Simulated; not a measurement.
Amorphous indium oxide (In₂₈O₄₂), 70 atoms at 6.20 g/cm³, one PBE-relaxed geometry, zone centre. Methods: PBE, scalar-relativistic without spin-orbit coupling; r2SCAN, scalar-relativistic without spin-orbit coupling; HSE06, scalar-relativistic without spin-orbit coupling. Plane waves to 420 eV (r2SCAN 500 eV); exact exchange is cut at the cell's faces. At PBE the levels at the filled edge of the gap are localised (band-tail or defect states). All rungs ran without spin polarisation.

Preparation: random packing, a CHGNet melt and quench, and a DFT relaxation. O atoms were pushed apart under 1.9 Å during the dynamics, to hinder bonds among them. The hot cell started wider than the set density and was brought back towards it in steps. It is the lowest in DFT energy of 2 quenches. It is a model cell: composition and starting density were chosen by hand, and all elements were melted together. No dispersion term was used. Its density started from a set value of 6.20 and ended at 6.20 g/cm³. The quench (nominally 350 K/ps over its main leg) was far faster than any real one, so the model tends to hold more defects than a real film. A cell of this size samples the disorder only roughly. The volume was held where the preparation left it and the shape relaxed, at a PBE pressure of -2.2 GPa (tension). Stress components on the final sampling reach 2.3 GPa.

The relaxation ran on the zone centre alone. At PBE the level gap is 0.40 eV on a 2×2×2 Γ-centred mesh, and the spacing at the zone centre alone 0.42 eV.

Question: What zone-centre spacing does r2SCAN give, roughly?

Answer: 0.83 eV (+0.41 eV against PBE).

Question: What zone-centre spacing does HSE06 give, roughly?

Answer: 1.79 eV (+1.37 eV against PBE).

The highest filled and the lowest empty state spread over these numbers of atoms (participation numbers): PBE: 5.5 and 66.1; r2SCAN: 4.2 and 65.5; HSE06: 5.5 and 65.2.
